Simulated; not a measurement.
**ZrN, response to strain**

Base system: ZrN in the rock salt structure (space group Fm-3m, No. 225; a = 4.586 Å; relaxed with 0.1 eV smearing). Axes: x, y, z lie along the cube axes.

Strains are applied to the cell and any free atomic positions relax; under biaxial strain the out-of-plane vector relaxes too.

Method: r2SCAN (PAW; 500 eV plane waves; no spin-orbit coupling).

Candidates:
(a) tensor shear ε_xy = +2.93 %
(b) strain tensor (xx, yy, zz, yz, xz, xy) = (−1.14, −1.88, +0.47, +0.90, +0.98, +0.53) %
(c) biaxial strain +3.75 %, plane normal [110], relaxed out of plane

Notes on the quantities. energy relative to the base: free energy F.

Task: Order them by energy relative to the base, highest first.

Result: (c) biaxial strain +3.75 %, plane normal [110], relaxed out of plane (+50 meV/atom), (a) tensor shear ε_xy = +2.93 % (+17 meV/atom), (b) strain tensor (xx, yy, zz, yz, xz, xy) = (−1.14, −1.88, +0.47, +0.90, +0.98, +0.53) % (+16 meV/atom)

A biaxial case was relaxed in a doubled cell and then solved in the primitive one. Whether these cells are dynamically stable was not tested. The final runs are not spin-polarised. An odd electron count without spin: ZrN.
